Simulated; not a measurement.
## Carrier properties of AlSb under load (space group R3m)

Here is the system:

```
AlSb
1.0
   -0.04986     3.05200     3.05200
    3.05200    -0.04986     3.05200
    3.05200     3.05200    -0.04986
Al Sb
1 1
Direct
  0.00128   0.00128   0.00128
  0.74872   0.74872   0.74872
```

Method: r2SCAN with spin-orbit coupling, rigid bands (plane waves, PAW). Condition of this run: uniaxial stress along [111] of 2 GPa (compression positive) (the target of the relaxation). How the cell was made: cell and atoms relaxed with r2SCAN, then loaded as said.

The band gap comes out as 1.17 eV. The electron conductivity mass (300 K, dilute) comes out as 0.35 mₑ. The hole conductivity mass (300 K, dilute) comes out as 0.28 mₑ, the effective density of states N_c (300 K) is 5.0e19 cm⁻³ and the effective density of states N_v (300 K) is 4.4e18 cm⁻³. The density-of-states mass, electrons is 1.59 mₑ and the density-of-states mass, holes is 0.31 mₑ. The Seebeck coefficient, n-type 1e19 cm⁻³, 300 K is -339 μV/K, the best n-type power factor at 300 K for τ = 10 fs (best axis; densities from 1e16 to 1e21 cm⁻³ tried, whether or not they can be reached) is 19.0 μW/(cm·K²) at 1e20 cm⁻³ and the Seebeck coefficient, p-type 1e19 cm⁻³, 300 K comes out as 183 μV/K. The best p-type power factor at 300 K for τ = 10 fs (best axis; densities from 1e16 to 1e21 cm⁻³ tried, whether or not they can be reached) is 4.7 μW/(cm·K²) at 3e20 cm⁻³.

Rigid bands; masses and Seebeck coefficients take one relaxation time τ for all states and one kind of carrier; polarons and phonon drag are left out.
